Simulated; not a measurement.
Consider WS$_{2}$ (space group R3m, No. 160; a = 3.158 Å, c = 18.126 Å (hexagonal axes); layered, stacked along the Cartesian z axis).

Method: PBE-D3(BJ), without spin-orbit coupling, earlier PAW set.

For the base:

```
Item               Result
---------------  --------
Volume per atom  17.39 Å³
```

It is then changed as follows: the layers are restacked (two layers a cell, second turned by 180° and shifted by a/√3 the other way, start P6_3/mmc; a/√3 is a third of the long diagonal of a hexagonal layer's cell, and shifts in brackets are in units of the in-plane vectors) and relaxed.

Starting cell:

```xyz
6
Lattice="-1.5788 -2.7345 0.0000 -1.5788 2.7345 0.0000 0.0000 0.0000 -12.0837" Properties=species:S:1:pos:R:3 pbc="T T T"
S     -1.5788    -0.9115     0.0000
W     -1.5788     2.7345   -10.5105
S     -1.5788    -0.9115    -8.9384
S     -3.1576     0.0000    -6.0419
W     -1.5788    -0.9115    -4.4686
S      0.0000     0.0000    -2.8966
```

### Question
What does the calculation give for the gap character after the change?

### Answer
The gap character (in this cell's own zone, which can be folded) amounts to indirect, Γ → K–Γ (47 % along).

### Question
What happens to the volume per atom?

### Answer
The volume per atom goes up by 0.05 Å³, from 17.39 Å³ to 17.44 Å³.

With W present, leaving out spin-orbit coupling can change the band edges. Whether these cells are dynamically stable was not tested. k-point labels follow each cell's own Brillouin zone.
